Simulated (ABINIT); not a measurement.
Worked example: relaxation of the atoms of Mg2Sn (antifluorite, lowered to I4mm by displacing the Sn atom; 3 atoms in the cell) in ABINIT.

Method of the run: PBE, norm-conserving pseudopotentials (PseudoDojo nc-sr-05 PBE standard) (plane waves; ABINIT).

This input was run:

```
# Mg2Sn, PseudoDojo nc-sr-05 PBE standard
pp_dirpath "./"
pseudos "Mg.upf, Sn.upf"
acell 4.7657017153 4.7657017153 4.7657017153 Angstrom
rprim
        -0.0000000000    0.7071067812    0.7071067812
         0.7071067812    0.0000000000    0.7071067812
         0.7071067812    0.7071067812   -0.0000000000
natom 3
ntypat 2
znucl 12 50
typat 1 1 2
xred
         0.2500000000    0.2500000000    0.2500000000
         0.7500000000    0.7500000000    0.7500000000
         0.0222560000    0.0222560000    0.9777440000
ecut 84 Ry
ixc 11
occopt 3
tsmear 0.00036749
nband 23
kptopt 1
ngkpt 3 3 3
nshiftk 1
shiftk 0 0 0
nstep 60
tolvrs 1.0e-11
ionmov 3
ntime 40
tolmxf 0.00389
prtwf 0
prtden 0
prtvol 1
```

Log, with long lists cut:

```
--- !BeginCycle
solver: {iscf: 7, nstep: 60, nline: 4, wfoptalg: 0, }
tolerances: {tolvrs: 1.00E-11, }
...

     iter   Etot(hartree)      deltaE(h)  residm     vres2
 ETOT  1  -197.07926418610    -1.971E+02 3.247E-01 1.013E+02
 ETOT  2  -197.62401797991    -5.448E-01 1.224E-02 2.540E+01
 ETOT  3  -197.62649783448    -2.480E-03 7.447E-04 1.048E+00
 ETOT  4  -197.62671122235    -2.134E-04 1.167E-04 9.723E-02
 ETOT  5  -197.62671422408    -3.002E-06 7.127E-05 3.481E-02
   [... 4 lines left out ...]
 ETOT 10  -197.62671840205    -1.073E-10 2.213E-07 8.227E-09
 ETOT 11  -197.62671840205     1.592E-12 6.447E-07 4.729E-10
 ETOT 12  -197.62671840205     5.684E-14 2.137E-07 2.253E-11
 ETOT 13  -197.62671840205    -3.354E-12 5.558E-07 1.563E-12
 At SCF step   13       vres2   =  1.56E-12 < tolvrs=  1.00E-11 =>converged.

 Cartesian components of stress tensor (hartree/bohr^3)
  sigma(1 1)= -5.91242911E-05  sigma(3 2)=  0.00000000E+00
  sigma(2 2)= -5.91242911E-05  sigma(3 1)=  0.00000000E+00
  sigma(3 3)= -5.17776696E-05  sigma(2 1)=  0.00000000E+00

---OUTPUT-----------------------------------------------------------------------

 Cartesian coordinates (xcart) [bohr]
  3.18405625314452E+00  3.18405625314452E+00  3.18405625314452E+00
  9.55216875943356E+00  9.55216875943356E+00  9.55216875943356E+00
  6.36811250628904E+00  6.36811250628904E+00  2.83457423879938E-01
 Reduced coordinates (xred)
  2.50000000000000E-01  2.50000000000000E-01  2.50000000000000E-01
  7.50000000000000E-01  7.50000000000000E-01  7.50000000000000E-01
   [... lines left out ...]
 At Broyd/MD step   3, gradients are converged :
 Fermi (or HOMO) energy (hartree) =   0.12808   Average Vxc (hartree)=  -0.33041
total_energy        : -1.97628526714768E+02
   [... lines left out ...]
     2        0.007464935205      0.007464935205     -0.007464935205
     3       -0.014929870410     -0.014929870410      0.014929870410

-Cartesian components of stress tensor (GPa)         [Pressure=  1.3141E+00 GPa]
- sigma(1 1)= -1.31420087E+00  sigma(3 2)=  0.00000000E+00
- sigma(2 2)= -1.31420087E+00  sigma(3 1)=  0.00000000E+00
- sigma(3 3)= -1.31383379E+00  sigma(2 1)=  0.00000000E+00

 Calculation completed.
```

The run converged. 

Summary of the result:
- Free energy E − TS = -5377.75 eV
- Top of the valence band (on the code's own zero) = 3.44 eV
- Gap on the k-point mesh = 0.09 eV (not converged: the 3 × 3 × 3 mesh misses X, where the conduction band has its minimum, so the true PBE gap is smaller or closed)
- Pressure = 1.31 GPa
- Relaxation steps = 3

The starting cell has typed, rounded lattice constants, without a prior relaxation at this level. Its lattice was rescaled by up to half a per cent. For this run, on top of that: one atom moved by 0.15 angstrom. The relaxation, at fixed cell, brings the atoms back almost exactly to the antifluorite arrangement.

Cost on one core of a shared machine: roughly 2 min.
